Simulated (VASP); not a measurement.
## SnO: transverse stress against strain

SnO (litharge, P4/nmm, 18.897 Å³/atom and stress up to 0.08 GPa in the relaxed cell, c along z) under an equal strain ε along x and y, with z held. PBE in VASP (plane waves, PAW), 600 eV, 8×8×6 Γ-centred mesh, Gaussian smearing 0.05 eV; ions are relaxed, or left where forces stay under 0.02 eV/Å, within the symmetry of each cell. Against the start cell, which lies near the measured one, the relaxed cell differs by 8.2 % in volume and 4.4 % in c; the values below rest on it. Stress is positive for a compressed cell.

Here s stands for strain and y for stress zz.

```csv
strain (%),stress zz (GPa)
-1.50,0.21
-1.00,0.10
-0.50,0.01
0.00,-0.08
0.50,-0.17
1.00,-0.24
1.50,-0.29
3.00,?
```

Fit y of the 7 rows that show it with a straight line. Means: s 0, y -0.066. About the means, the sum of products is -1.1800 and the sum of squares of s is 7.0000; the slope is their ratio. Least squares gives y = -0.066 - 0.1686·s. Residuals (row less fit): 0.023, -0.003, -0.008, -0.014, -0.020, -0.005, 0.029; standard error 0.020 (degrees of freedom: 5). The slope gives the elastic constant 2C13 = 16.9 ± 0.8 GPa (± standard error of the fit, which holds the terms cut off).

Question: What does the fit predict for y at s = 3.00, and how far is the calculated value from it?

Answer: y = -0.066 - 0.1686 × 3.0 = -0.572 GPa. The calculation gives -0.45 GPa, 0.122 GPa above the prediction (18.5 % of the range of y in the table). The row lies outside the fitted rows, so this is an extrapolation. From the scatter of the fitted rows alone, a prediction at this place has a standard error of 0.032 GPa, so the miss is 3.8 times that.

A polynomial of degree 2 through the 12 other runs of the series gives -0.49 there. For SnO: without a dispersion term in the relaxation, distances and binding between the weakly bound layers, chains or molecules are unreliable, and so is what depends on them. Rows are the converged runs of the series near zero and its far end, less any whose ions stayed unrelaxed beside relaxed ones; series whose fitted rows scatter by over a few per cent of the range, as at a crossing or softening among them, aren't shown in this form. Most that stay on the fit to the last digits aren't either.
